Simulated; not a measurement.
Take AgI in the wurtzite structure (space group P6_3mc, No. 186) as the base.

```
AgI
1.0
    4.65056     0.00000     0.00000
   -2.32528     4.02751     0.00000
    0.00000     0.00000     7.59680
Ag I
2 2
Direct
  0.66667   0.33333   0.00016
  0.33333   0.66667   0.50016
  0.66667   0.33333   0.62504
  0.33333   0.66667   0.12504
```

Cartesian axes are those of the cell as printed.

All numbers come from r2SCAN (PAW; 500 eV plane waves; spin-orbit coupling left out).

Before the change:

Valence-band top at Γ: 0.00, 0.00, -0.06 eV
Band gap: 1.86 eV

It is then changed as follows: a free-standing slab of 3 layers (12 atoms, 4 a layer) is cut normal to the y axis, with 15 Å of vacuum and the in-plane cell held at bulk.

Problem. How does this affect the excess energy per area of both faces, valence-band top at Γ and band gap?

Solution. The excess energy per area of both faces (slab less bulk energy over the cell's area: twice a surface energy) comes out as 0.21 J/m²; the valence-band top at Γ (three highest levels, from the VBM) becomes 0.00, -0.15, -0.26 eV (base: 0.00, 0.00, -0.06 eV); the band gap increases by 0.25 eV (1.86 eV → 2.11 eV).

Slab and bulk use different k-meshes, which limits the precision of the excess energy. With I present, leaving out spin-orbit coupling can change the band edges. Whether these cells are dynamically stable was not tested.
